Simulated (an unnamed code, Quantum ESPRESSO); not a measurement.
## One structure in several programs: HfO₂ (P4_2/nmc, 6 atoms in the cell)

Relaxation of cell and atoms.

```
CELL_PARAMETERS angstrom
      3.52493     0.00000     0.00000
      0.00000     3.52493     0.00000
      0.00000     0.00000     5.12376
ATOMIC_POSITIONS crystal
  Hf 0.50000 0.50000 0.50000
  Hf 0.00000 0.00000 0.00000
  O  0.00000 0.50000 0.69721
  O  0.00000 0.50000 0.19721
  O  0.50000 0.00000 0.80279
  O  0.50000 0.00000 0.30279
```

Shared settings, as the unnamed code writes them: kpoints.mp_grid.grid = 8 8 5; scf.occupations.method = fermi_dirac; scf.occupations.width = 0.01 eV. Potentials and cutoffs stand in the table.

```
code                                                       model  final volume (Å³/atom)  gap on the mesh (eV)   cutoff
----------------  ----------------------------------------------  ----------------------  --------------------  -------
unnamed                                   PBE, default PAW files                   11.40                 4.677  default
Quantum ESPRESSO  PBE, GBRV 1.5 ultrasoft (PBE) pseudopotentials                   11.24                 4.705    40 Ry
```

Gaps are read on the mesh.

On the unnamed code's run: spin-orbit coupling is off.

The spread over the programs that give each value: final volume within 0.16 Å³/atom; gap on the mesh within 0.028 eV.

The programs treat the finite-basis stress differently while the cell relaxes: the unnamed code adds an estimate of it.

The starting cell comes from a database of computed structures (which also holds hypothetical and non-ambient phases and stackings), without a prior relaxation at this level. Its lattice was rescaled by a random factor within 2.5 % of one.

Keys are those of the unnamed code.
